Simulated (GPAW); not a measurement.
Several settings converged on a (110) slab of GaSb (cut from a parent of space group no. 216; 8 atoms in the cell)

```xyz
8
Lattice="6.1305 0.0000 0.0000 0.0000 4.3349 0.0000 0.0000 0.0000 20.5023" Properties=species:S:1:pos:R:3 pbc="T T T"
Ga     0.0000     1.0837     9.1674
Ga     3.0652     3.2512     7.0000
Ga     0.0000     1.0837    13.5023
Ga     3.0652     3.2512    11.3349
Sb     1.5326     1.0837     7.0000
Sb     4.5979     3.2512     9.1674
Sb     1.5326     1.0837    11.3349
Sb     4.5979     3.2512    13.5023
```

Base method: PBEsol, GPAW PAW datasets PBEsol (made by gpaw-setup) (plane waves; GPAW 25.7.0).

Base settings: mode = pw; ecut = 600 eV; xc = PBEsol; kpts = 2 3 1; mesh shift (steps) = 0 0 0; occupations.name = fermi-dirac; occupations.width = 0.02 eV; nbands = -14; convergence.density = 1e-05 e/electron; convergence.energy = 1e-05 eV/electron.

The count of work is k-points × plane waves × bands × iterations; it is no time. 

**The vacuum**

Moved along: nbands, convergence.bands.

The mesh stays at the base's, so the ladder's end is converged at best in this setting alone.

Only quantities that move along the ladder and can be compared are tabulated; the gap is left out on so coarse a mesh.

```tsv
vacuum between outermost atoms (Å)	free energy less the last step's (meV/atom)	largest difference of a force vector from the last step's (eV/Å)	count of work / last
3.0	-85.63	1.515	0.22
5.0	6.99	0.098	0.33
7.0	0.69	0.012	0.40
14.0	0.02	0.003	0.69
30.0	0.00	0.000	1.0
```

Smallest vacuum between outermost atoms (Å) that holds the forces within 0.01 eV/Å of the last step, with all finer ones: 14.0; the step before is off by 0.012 eV/Å.

Smallest vacuum between outermost atoms (Å) that holds the free energy within 2 meV/atom of the last step, with all finer ones: 7.0, at 0.40 of the last step's count of work; the step before is off by 7.0 meV/atom.

**The k-point mesh**

Moved along: nbands, convergence.bands.

Only quantities that move along the ladder and can be compared are tabulated.

| kpts | free energy less the last step's (meV/atom) | largest difference of a force vector from the last step's (eV/Å) | count of work / last |
|---|---|---|---|
| 1 2 1 | 151.12 | 0.598 | 0.093 |
| 2 3 1 | 47.72 | 0.098 | 0.24 |
| 3 4 1 | 16.91 | 0.058 | 0.30 |
| 4 6 1 | 1.50 | 0.018 | 0.72 |
| 7 9 1 | 0.00 | 0.000 | 1.0 |

Coarsest kpts that holds the forces within 0.02 eV/Å: not settled: the last two steps still differ by 0.018 eV/Å, over half the tolerance, so the ladder does not show it.

Coarsest kpts that holds the free energy within 5 meV/atom of the last step, with all finer ones: 4 6 1; the step before is off by 17 meV/atom.

**The plane-wave cutoff**

Moved along: nbands, convergence.bands.

The mesh stays at the base's, so the ladder's end is converged at best in this setting alone.

Only quantities that move along the ladder and can be compared are tabulated; the gap is left out on so coarse a mesh.

| ecut | free energy less the last step's (meV/atom) | largest difference of a force vector from the last step's (eV/Å) | count of work / last |
|---|---|---|---|
| 300 eV | 315.96 | 0.009 | 0.11 |
| 420 eV | 43.27 | 0.002 | 0.18 |
| 600 eV | 0.56 | 0.002 | 0.40 |
| 1200 eV | 0.00 | 0.000 | 1.0 |

Coarsest ecut that holds the forces within 0.005 eV/Å of the last step, with all finer ones: 420 eV, at 0.18 of the last step's count of work; the step before is off by 0.009 eV/Å.

Coarsest ecut that holds the free energy within 5 meV/atom of the last step, with all finer ones: 600 eV, at 0.40 of the last step's count of work; the step before is off by 43 meV/atom.

On the base run: the starting cell has typed, rounded lattice constants, without a prior relaxation at this level. The slab is cut from that crystal, and its faces are unrelaxed. Its lattice was rescaled by up to half a per cent. In the base run, forces exceed 1 eV/Å.
